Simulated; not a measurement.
## KCl: response to strain

Base system: KCl in the rock salt structure (space group Fm-3m, No. 225; a = 6.3814 Å). Axes: x, y, z lie along the cube axes.

Strains are applied to the cell, with the other cell strains held at zero, and any free atomic positions relax.

Level of theory: PBE (PAW; 420 eV plane waves; without spin-orbit coupling).

Notes on the quantities. energy relative to the base: free energy F; pressure: mean of the normal stresses, compression positive.

| change | band gap | energy relative to the base | shortest interatomic distance | pressure | electron mass |
|---|---|---|---|---|---|
| base | 5.05 eV | 0 meV/atom | 3.191 Å | 0.00 GPa | 0.45 mₑ (at Γ) |
| uniaxial strain ε_zz = −3.00 % | 5.13 eV | +3.8 meV/atom | 3.095 Å | 0.58 GPa | 0.47 mₑ along z, 0.44 mₑ across (at Γ) |
| uniaxial strain ε_zz = −2.00 % | 5.11 eV | +1.6 meV/atom | 3.127 Å | 0.37 GPa | – |
| uniaxial strain ε_zz = −1.50 % | 5.09 eV | +0.9 meV/atom | 3.143 Å | 0.27 GPa | 0.45 mₑ (at Γ) |
| uniaxial strain ε_zz = −1.00 % | 5.08 eV | +0.4 meV/atom | 3.159 Å | 0.17 GPa | 0.45 mₑ (at Γ) |
| uniaxial strain ε_zz = −0.50 % | 5.06 eV | +0.1 meV/atom | 3.175 Å | 0.09 GPa | 0.45 mₑ (at Γ) |
| uniaxial strain ε_zz = +0.50 % | 5.03 eV | +0.1 meV/atom | 3.191 Å | -0.08 GPa | 0.45 mₑ (at Γ) |
| uniaxial strain ε_zz = +1.50 % | 5.00 eV | +0.8 meV/atom | 3.191 Å | -0.22 GPa | 0.46 mₑ (at Γ) |
| uniaxial strain ε_zz = +2.00 % | ? | +1.3 meV/atom | 3.191 Å | -0.29 GPa | 0.46 mₑ (at Γ) |
| uniaxial strain ε_zz = +2.50 % | 4.96 eV | +2.0 meV/atom | 3.191 Å | -0.35 GPa | – |

Task: Complete the table.

Result: 
- uniaxial strain ε_zz = +2.00 %, band gap: 4.98 eV

Masses are band curvatures over ±0.01 Å⁻¹ around the edge. No phonon test of stability was made.
